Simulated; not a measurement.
Consider ZnO in the wurtzite structure (space group P6_3mc, No. 186).

```yaml
crystal:
  lattice:
    - [3.27948, 0.00000, 0.00000]
    - [-1.63974, 2.84011, 0.00000]
    - [0.00000, 0.00000, 5.29371]
  atoms:
    - { symbol: Zn, position: [0.33333, 0.66667, 0.00146] }
    - { symbol: Zn, position: [0.66667, 0.33333, 0.50146] }
    - { symbol: O, position: [0.33333, 0.66667, 0.38054] }
    - { symbol: O, position: [0.66667, 0.33333, 0.88054] }
```

Cartesian axes are those of the cell as printed.

Calculations: PBE (plane waves to 420 eV, PAW, no spin-orbit coupling).

Before the change:

```
Property                              Value
---------------------  --------------------
Valence-band top at Γ  0.00, 0.00, -0.08 eV
Band gap                            0.74 eV
```

Perturbation: tensor shear ε_xz = +1.67 % (engineering shear γ = 0.0334); the atoms relax in the strained cell.

Problem. Estimate the effect on the valence-band top at Γ, band gap and energy relative to the base.

Solution. The valence-band top at Γ (three highest levels, from the VBM) goes from 0.00, 0.00, -0.08 eV to 0.00, -0.02, -0.11 eV; the band gap drops by 0.019 eV, from 0.74 eV to 0.73 eV; the energy increases by 1.6 meV/atom.

Stability against distortions was not tested.

The program is a quantum-chemistry and plane-wave code.
